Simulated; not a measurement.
Starting structure for Ni on the 1x1 (0001) surface of corundum (cut with top plane Al), one in a 1x1 cell, started at the site 'over Al at depth 1.2 Å'.

Host crystal: corundum, with a band gap (PBE, scalar-relativistic without spin-orbit coupling).

```yaml
crystal:
  lattice:
    - [4.80875, 0.00000, 0.00000]
    - [-2.40438, 4.16450, 0.00000]
    - [0.00000, 0.00000, 27.50000]
  atoms:
    - { symbol: Al, position: [0.66667, 0.33333, 0.37743] }
    - { symbol: O, position: [0.65631, 0.68187, 0.38078] }
    - { symbol: O, position: [0.31813, 0.97443, 0.38078] }
    - { symbol: O, position: [0.02557, 0.34369, 0.38078] }
    - { symbol: Al, position: [0.00000, 0.00000, 0.41229] }
    - { symbol: Al, position: [0.33333, 0.66667, 0.42276] }
    - { symbol: O, position: [0.31288, 0.31024, 0.45957] }
    - { symbol: O, position: [0.99736, 0.68712, 0.45957] }
    - { symbol: O, position: [0.68976, 0.00264, 0.45957] }
    - { symbol: Al, position: [0.66667, 0.33333, 0.49258] }
    - { symbol: Al, position: [0.00000, 0.00000, 0.50742] }
    - { symbol: O, position: [0.97691, 0.33070, 0.54043] }
    - { symbol: O, position: [0.66930, 0.64621, 0.54043] }
    - { symbol: O, position: [0.35379, 0.02309, 0.54043] }
    - { symbol: Al, position: [0.33333, 0.66667, 0.57724] }
    - { symbol: Al, position: [0.66667, 0.33333, 0.58771] }
    - { symbol: O, position: [0.64110, 0.98964, 0.61922] }
    - { symbol: O, position: [0.34854, 0.35890, 0.61922] }
    - { symbol: O, position: [0.01036, 0.65146, 0.61922] }
    - { symbol: Al, position: [0.00000, 0.00000, 0.62257] }
    - { symbol: Ni, position: [0.33333, 0.66667, 0.66839] }
```

Method: PBE (plane waves to 420 eV, PAW).

Slab: 21 atoms, 6.7 Å thick at the start under the adsorbate (thin: gaps and levels are the slab's own); k 6x6x1, smearing 0.01 eV, dipole-corrected; 9 atoms held, the rest relaxed; start symmetry kept, larger cells not searched; spin-polarised, no spin-orbit, no U, no dispersion correction. Held atoms (counted from 1): 1, 2, 3, 4, 5, 6, 7, 8, 9.

**Question.** Which atoms move most when this structure relaxes, how far, and what energy is gained?

**Answer.** the energy falls by 1.38 eV. The run ends with a moment of 1.1 μB a cell, a value that depends on the mesh. At the end it is bonded to Al + 3 O. In PBE this state lies 0.08 eV over the lowest of the starts that converged ('hollow Al-O-O-O over O at depth 2.3 Å'). Moves over a fifth of the largest (Å, atoms counted from 1):

| atom | Δx | Δy | Δz |
|---|---|---|---|
| Al20 | 0.00 | 0.00 | 0.60 |
| Al15 | 0.00 | 0.00 | -0.13 |

Path of the relaxation:

```csv
step,E − E_final (eV),largest force component (eV/Å)
1,1.383,2.764
2,0.672,2.507
3,0.150,1.088
4,0.036,0.547
5,0.011,0.300
6,0.001,0.075
7,0.000,0.037
8,0.000,0.011
```
